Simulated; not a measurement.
Model: Si(100) 2x1 dimer surface, one row of 4 dimers, 5 layers, bottom layer H-capped and fixed, every top atom capped by H; cell 7.7 x 15.3 Å; two neighbouring H replaced by SH; about 5 Å thick over the host's atoms, 24 atoms held; the lower dihydride is canted and the layers over it are shifted sideways by a few tenths of an Å, alike in all states. Method: PBE-D3(BJ) (plane waves to 420 eV, PAW). k mesh 2 x 1 x 1. The slab states were run without spin polarisation. Results hold for this slab, coverage and mesh. Electronic energies at 0 K: ends relaxed, saddle points by climbing-image NEB or a search from the band's top, no zero-point energy. The saddle order is not shown. The ends were relaxed from one prepared geometry each.

Step: the surface fragment of TMG exchanges a second ligand with a neighbouring S-H group. It starts from the surface left by an earlier step (TMG exchanges a ligand with a surface S-H group and alkane forms), after CH4 has left. Bonds to break: S(64)-H(65), Ga(a0)-C(a9). Bonds to form or keep: S(64)-Ga(a0), H(65)-C(a9).

Relaxed start, atoms near the reaction:

```csv
atom,x (Å),y (Å),z (Å)
Si(5),1.039,6.376,6.416
H(30),1.208,4.371,9.000
H(31),-3.137,4.364,9.007
Si(32),1.694,8.331,7.551
Si(33),1.678,12.129,7.607
Si(34),4.125,8.330,7.683
Si(36),1.056,10.239,6.347
H(60),1.121,12.105,8.999
S(62),-3.050,8.657,9.726
S(64),0.914,8.724,9.581
H(65),1.911,8.073,10.242
Ga(a0),-1.204,7.567,10.610
C(a5),-0.950,5.678,10.159
H(a6),-0.949,5.505,9.078
H(a7),0.003,5.327,10.574
H(a8),-1.765,5.094,10.603
C(a9),-0.952,8.411,12.379
H(a10),-0.942,9.504,12.296
H(a11),-1.781,8.119,13.037
H(a12),-0.011,8.079,12.837
```

### Question
Predict the barrier and the reaction energy of this step.

### Answer
Barrier 1.20 eV forward and 1.79 eV back, reaction energy -0.59 eV (the top comes from a saddle search started at the highest image of an unfinished band).

### Question
How long are the bonds that change, at the top of the path?

### Answer
```tsv
pair	start (Å)	top (Å)	end (Å)
S(64)-H(65)	1.36	1.59	3.31
S(64)-Ga(a0)	2.62	2.44	2.26
H(65)-C(a9)	3.59	1.56	1.10
Ga(a0)-C(a9)	1.98	2.15	3.29
```

Here TMG is trimethylgallium.
